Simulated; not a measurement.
# Fermi-surface data of NbN under load (space group P-6m2)

Input:

```yaml
crystal:
  lattice:
    - [2.93639, 0.00000, 0.00000]
    - [-1.46819, 2.54299, 0.00000]
    - [0.00000, 0.00000, 2.84920]
  atoms:
    - { symbol: Nb, position: [0.66667, 0.33333, 0.50000] }
    - { symbol: N, position: [0.33333, 0.66667, 0.00000] }
```

These are PBEsol, rigid bands (plane waves, PAW, scalar-relativistic) values and carry that method's errors. Condition of this run: uniaxial stress zz = 2 GPa (compression positive) (the target of the relaxation). How the cell was made: cell and atoms relaxed with PBEsol, then loaded as said.

* **density of states at the Fermi level**: 0.233 states/(eV·cell), both spins
* **bare Sommerfeld coefficient**: 0.27 mJ/(mol of atoms·K²)
* **Drude plasma energy**: 1.83 (x), 1.83 (y), 1.46 (z) eV
* **root-mean-square Fermi velocity**: 3.2e5 m/s
* **resistivity times τ**: 146 (x), 146 (y), 230 (z) ×10⁻²² Ω·m·s

A metal at this level (no band gap); rigid bands, thermally averaged at 300 K, both spins. Spin-orbit coupling is left out. τ is one relaxation time for all states.
